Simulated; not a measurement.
These are PBE (plane waves to 420 eV, PAW) values and carry that method's errors.

Host crystal: monoclinic HfO2, with a band gap (PBE, scalar-relativistic without spin-orbit coupling).

Plane-averaged electrostatic potential energy along the normal, in eV from the Fermi level, for Al on the 1x1 (100) surface of monoclinic HfO2 (cut with top plane 2 O), one in a 1x1 cell, started at the site 'hollow O-O-O':

```tsv
z (Å)	V (eV)
5.34	3.82
5.64	3.82
5.94	3.82
6.23	3.82
6.53	3.82
6.83	3.82
7.13	3.82
7.42	3.81
7.72	3.79
8.02	3.75
8.31	3.62
8.61	3.27
8.91	2.25
9.20	-0.95
9.50	-4.17
9.80	-6.41
10.09	-7.95
10.39	-8.83
10.69	-9.66
10.98	-10.95
11.28	-10.26
11.58	-9.12
11.88	-9.12
12.17	-10.27
12.47	-11.15
12.77	-10.00
13.06	-9.18
13.36	-8.12
13.66	-6.61
13.95	-5.24
14.25	-5.23
14.55	-5.27
14.84	-6.68
15.14	-8.22
15.44	-9.26
15.73	-9.96
16.03	-10.97
16.33	-10.30
16.63	-9.35
16.92	-9.70
17.22	-10.77
17.52	-11.53
17.81	-10.28
18.11	-9.31
18.41	-7.46
18.70	-6.51
19.00	-6.27
19.30	-4.98
19.59	-2.19
19.89	-0.19
20.19	0.34
20.48	1.19
20.78	2.16
21.08	2.69
21.38	2.98
21.67	3.13
21.97	3.21
22.27	3.25
22.56	3.27
22.86	3.28
23.16	3.28
23.45	3.29
23.75	3.29
24.05	3.29
```

Model: 25-atom slab, 9.3 Å thick at the start under the adsorbate (thin: gaps and levels are the slab's own), 4x4x1 mesh, Fermi-Dirac 0.01 eV, dipole correction, 12 atoms held, the rest relaxed; no symmetry held; spin-polarised, ending with about 0.6 μB a cell, a value that depends on the mesh; orders that need a larger cell were not tried, no spin-orbit, no U, no dispersion correction. The slab is metallic on its mesh, with partly filled bands. At the end the Al is bonded to 2 O at 1.87 Å; the nearest Hf is 3.08 Å away. In PBE it is, or lies within 0.03 eV of, the lowest of the starts that converged.

### Question
The surface cell has an area of 27.90 Å². What dipole along the normal does the step between the two vacuum levels imply?

### Answer
the top vacuum level lies 0.53 eV below the bottom one; p = −ε₀ A ΔV (ε₀ = 0.005526 e/(V·Å)) gives 0.08 e·Å a cell.
